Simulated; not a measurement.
**A computed series for Ba: alloy series**

Take Ba in the bcc (W type) structure (space group Im-3m, No. 229; a = 4.8805 Å) as the base.

The other end (x = 1) is Cs in the bcc (W type) structure (space group Im-3m, No. 229): 108.48 Å³/atom, gap zero.

Cs replaces a fraction x of Ba; each row is one arrangement (x, atoms in the cell, starting space group or random), fully relaxed.

Calculations: DFT with PBEsol, PAW potentials and a 420 eV plane-wave cutoff, no spin-orbit coupling.

```json
[
 {"Cs fraction x": "0", "volume per atom (Å³/atom)": "58.126"},
 {"Cs fraction x": "0.25 (P4/mmm, 4 atoms)", "volume per atom (Å³/atom)": "?"},
 {"Cs fraction x": "0.5 (Cmmm, 2 atoms)", "volume per atom (Å³/atom)": "74.645"},
 {"Cs fraction x": "0.5 (Cmme, 4 atoms)", "volume per atom (Å³/atom)": "75.760"},
 {"Cs fraction x": "0.75 (Cmmm, 4 atoms)", "volume per atom (Å³/atom)": "89.432"},
 {"Cs fraction x": "0.75 (Fm-3m, 4 atoms)", "volume per atom (Å³/atom)": "90.684"},
 {"Cs fraction x": "1", "volume per atom (Å³/atom)": "108.481"}
]
```

Fit V(x) = (1 − x) V(0) + x V(1) − b x(1 − x) with the ends held (b = 0 is Vegard's rule) to the rows shown and predict the withheld row.

Least squares on the printed values gives b = 31.94 Å³/atom, against 70.715 Å³/atom from the straight line alone (largest residual 0.781 Å³/atom); this predicts 64.726 Å³/atom, and the run gives 64.635 Å³/atom, 0.091 lower.

These are small ordered cells, not random alloys; other orderings at the same x differ. Stability against distortions was not tested. The base started in Cmcm and relaxed to Im-3m at this level. The final runs are not spin-polarised. An odd electron count without spin: CsBa3, CsBa and Cs3Ba.
